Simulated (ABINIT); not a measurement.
A self-consistent single point of SrO (Cm, 2 atoms in the cell) with ABINIT.

Method: PBE, PAW (JTH v2.0 PBE PAW) (plane waves; ABINIT).

The change in words: lattice scaled by 0.98. Reference geometry:
```
CELL_PARAMETERS angstrom
      0.00000     2.58379     2.58379
      2.58379     0.00000     2.58379
      2.58379     2.58379     0.00000
ATOMIC_POSITIONS crystal
  Sr 0.49868 0.49862 0.50509
  O  0.00132 0.00138 0.99491
```

Reference input (self-consistent single point, DFT, PBE, plane waves, PAW (JTH v2.0 PBE PAW)): pseudos = [Sr.GGA_PBE-JTH.xml, O.GGA_PBE-JTH.xml]; ecut = 24 Ha; pawecutdg = 48 Ha; pawxcdev = 0; ixc = 11; occopt = 3; tsmear = 0.00036749 Ha; ngkpt = 8 8 8; nshiftk = 1; shiftk = 0 0 0; potentials = JTH v2.0 PBE PAW; nband = 13. This run's input differs from it in these lines:

```diff
@@ -3,3 +3,3 @@
 pseudos "Sr.GGA_PBE-JTH.xml, O.GGA_PBE-JTH.xml"
-acell 6.9051042146 6.9051042146 6.9051042146
+acell 6.7670013285 6.7670013285 6.7670013285
 rprim
```

Output (repeated stretches shortened):

```
--- !BeginCycle
solver: {iscf: 17, nstep: 80, nline: 4, wfoptalg: 10, }
tolerances: {toldfe: 1.00E-09, }
...

     iter   Etot(hartree)      deltaE(h)  residm     nres2
 ETOT  1  -47.376007757034    -4.738E+01 1.994E-01 4.893E+01
 ETOT  2  -47.353737106948     2.227E-02 6.867E-02 5.097E+01
 ETOT  3  -47.312760047132     4.098E-02 8.665E-03 3.109E+00
 ETOT  4  -47.313472257185    -7.122E-04 4.163E-03 4.047E-01
 ETOT  5  -47.312624799140     8.475E-04 3.441E-03 9.737E-03
   [... 2 lines left out ...]
 ETOT  8  -47.312674192213    -2.142E-07 6.963E-04 7.229E-06
 ETOT  9  -47.312674196543    -4.330E-09 2.669E-04 5.718E-07
 ETOT 10  -47.312674196077     4.661E-10 4.271E-04 9.940E-08
 ETOT 11  -47.312674196204    -1.271E-10 2.832E-04 1.711E-08
 At SCF step   11, etot is converged :
  for the second time, diff in etot=  1.271E-10 < toldfe=  1.000E-09

 Cartesian components of stress tensor (hartree/bohr^3)
  sigma(1 1)= -2.49783553E-04  sigma(3 2)= -1.49458935E-07
  sigma(2 2)= -2.49831903E-04  sigma(3 1)= -1.48001141E-07
  sigma(3 3)= -2.48998490E-04  sigma(2 1)=  1.81998113E-07

 ----iterations are completed or convergence reached----

 reduced coordinates (array xred) for    2 atoms
       0.498677000000      0.498623000000      0.505085000000
       0.001323000000      0.001377000000      0.994915000000
 cartesian forces (eV/Angstrom) at end:
    1     -0.05052146944493    -0.05125585738351     0.03668099592111
    2      0.05052146944493     0.05125585738351    -0.03668099592111
 frms,max,avg= 4.6637171E-02 5.1255857E-02  -4.825E-04 -4.909E-04  3.540E-04 e/A
   [... lines left out ...]
 Fermi (or HOMO) energy (hartree) =   0.23539   Average Vxc (hartree)=  -0.38126
   [... lines left out ...]
'-kT*entropy'       :  2.50876363294889E-16
total_energy        : -4.73126527607514E+01
total_energy_eV     : -1.28744275570770E+03
...

-Cartesian components of stress tensor (GPa)         [Pressure=  7.3417E+00 GPa]
- sigma(1 1)= -7.34888462E+00  sigma(3 2)= -4.39723295E-03
- sigma(2 2)= -7.35030710E+00  sigma(3 1)= -4.35434316E-03
- sigma(3 3)= -7.32578725E+00  sigma(2 1)=  5.35456846E-03

 Calculation completed.
```

The run converged in 11 iterations. Against the reference run the free energy goes up by 26.9 meV/atom, the pressure goes from 1.11 to 7.34 GPa, the largest force goes from 0.058 to 0.081 eV/Å and the gap on the mesh goes from 3.326 to 3.294 eV.

The starting cell comes from a database of computed structures (which also holds hypothetical and non-ambient phases and stackings), without a prior relaxation at this level. Its atoms were displaced at random from the sites of space group no. 225. For this run, on top of that: lattice scaled by 0.98. With a pressure of about 7 GPa the cell is away from its equilibrium volume at this level.

Cost on one core of a shared machine: roughly 90 s.
